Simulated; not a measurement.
Consider a 15-atom supercell of La₂O₃ (space group P-3m1, No. 164; a = 3.935 Å, c = 6.126 Å) at its relaxed geometry.

Method: r2SCAN, PAW, 500 eV (no spin-orbit coupling).

Before the change:

- Pressure: 0.0 GPa
- Mean distance from the defect site to its nearest host atoms: 2.73 Å

Perturbation: one O atom on the octahedral site (six La neighbours) is replaced by Te, atoms relaxed at fixed cell, starting from a slightly rattled geometry.

**Question.** How does this affect the pressure, mean distance from the defect site to its nearest host atoms and largest displacement of a host atom from its site in the perfect cell?

**Answer.** The pressure goes from zero to 17.3 GPa; the mean distance from the defect site to its nearest host atoms goes up by 0.22 Å, from 2.73 Å to 2.95 Å; the largest displacement of a host atom from its site in the perfect cell comes out as 0.23 Å.

In so small a cell the defect repeats every few ångströms: this is an ordered compound, not a dilute defect. The defect cell was run spin-polarised and ends with 0.0 μB, as expected for Te²⁻ in place of O²⁻, both closed-shell.
